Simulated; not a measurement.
A self-consistent single point of CdHClO (P6_3mc, 8 atoms in the cell) with the unnamed code.

Method: LDA (PW92), PAW files made with PBE (plane waves; the unnamed code).

```
CdHClO
1.0
    3.70730     0.00000     0.00000
   -1.85365     3.21062     0.00000
    0.00000     0.00000    10.34244
Cd H Cl O
2 2 2 2
Direct
  0.66667   0.33333   0.49219
  0.33333   0.66667   0.99219
  0.00000   0.00000   0.31842
  0.00000   0.00000   0.81842
  0.66667   0.33333   0.15574
  0.33333   0.66667   0.65574
  0.00000   0.00000   0.41324
  0.00000   0.00000   0.91324
```

Reference input (self-consistent single point, DFT, PBEsol, plane waves, PAW files made with PBE): kpoints.mp_grid.grid = 7 7 3; hamiltonian.xc = pbesol; hamiltonian.pseudopotentials = {kind: paw} (the program's default PAW files); scf.occupations.method = fixed. This run's input differs from it in these lines:

Unnamed-code input:
```diff
@@ -17,3 +17,3 @@
 hamiltonian:
-  xc: pbesol
+  xc: lda
   pseudopotentials: { paw: { folder: ./paw }, kind: paw }
```

The program printed (abridged):

```
SCF iter   1: F=—  HF=-19473.289009 eV  |F-HF|=—  |Δ(HF+E_count)|=         —  Δρ=8.34e-2  dr2=1.08e1  ethr=3.10e-3  ⟨swp⟩=5.0  Hψ=2174  notcnv=0  defer=96
all-band conjugate gradients solve this SCF's bands
preconditioner: auto → Resta (q_TF=auto, 2.471 Å⁻¹)
SCF iter   2: F=—  HF=-19469.790368 eV  |F-HF|=—  |Δ(HF+E_count)|=    3.50e0  Δρ=2.50e-2  dr2=1.08e0  ethr=3.10e-3  ⟨swp⟩=3.0  Hψ=1443  notcnv=0  defer=96
   [... lines left out ...]
SCF iter   6: F=—  HF=-19469.422215 eV  |F-HF|=—  |Δ(HF+E_count)|=   1.77e-5  Δρ=3.40e-4  dr2=1.55e-4  ethr=4.05e-6  ⟨swp⟩=2.0  Hψ=828  notcnv=0  defer=96
SCF iter   7: F=—  HF=-19469.422275 eV  |F-HF|=—  |Δ(HF+E_count)|=   6.00e-5  Δρ=9.88e-5  dr2=1.33e-5  ethr=2.27e-7  ⟨swp⟩=2.4  Hψ=961  notcnv=0  defer=96
SCF iter   8: F=—  HF=-19469.422299 eV  |F-HF|=—  |Δ(HF+E_count)|=   2.48e-5  Δρ=2.73e-5  dr2=9.30e-7  ethr=1.96e-8  ⟨swp⟩=2.1  Hψ=1054  notcnv=0  defer=77
SCF iter   9: F=-19469.422300 eV  HF=-19469.422300 eV  |F-HF|=3.62e-9  |Δ(HF+E_count)|=   2.66e-7  Δρ=7.41e-6  dr2=6.60e-8  ethr=1.47e-10  ⟨swp⟩=14.6  Hψ=4033  notcnv=0
SCF 1 converged in 9 iterations: F = -19469.422300 eV  dr2 = 6.60e-8
Free energy (F): -19469.422300 eV
Internal energy: -19469.422300 eV  (E = F + TS)
E sigma→0 (E₀):  -19469.422300 eV
Fermi energy:    4.606645 eV
--- Forces (eV/Å), atoms counted from 1 ---
  atom   1  Cd     0.00000000    -0.00000000    -0.03972424
  atom   2  Cd     0.00000000     0.00000000    -0.03972424
  atom   3  H      0.00000000    -0.00000000    -0.15500723
  atom   4  H      0.00000000     0.00000000    -0.15500723
  atom   5  Cl     0.00000000     0.00000000    -0.29186901
  atom   6  Cl     0.00000000    -0.00000000    -0.29186901
  atom   7  O     -0.00000000     0.00000000     0.48660003
  atom   8  O      0.00000000    -0.00000000     0.48660003
--- Stress (GPa, compression-positive) ---
       -5.737801      -0.000000       0.000000
        0.000000      -5.737801      -0.000000
        0.000000       0.000000      -3.932545
  P = ⅓ Tr σ = -5.1360 GPa (-51.360 kbar)
  The stress holds the Pulay correction. Without it, at fixed plane waves, as pw.x and ABINIT print it: P = -5.3658 GPa
```

The run converged in 9 iterations. Against the reference run the pressure goes from -2.30 to -5.14 GPa, the largest force goes from 0.242 to 0.487 eV/Å and the gap on the mesh goes from 2.360 to 2.216 eV.

The starting cell comes from a database of computed structures (which also holds hypothetical and non-ambient phases and stackings), without a prior relaxation at this level. Its lattice was rescaled by a random factor within 2.5 % of one. With a pressure of about -5 GPa the cell is away from its equilibrium volume at this level. The unnamed code's pressure includes its estimate of the finite-basis (Pulay) stress.
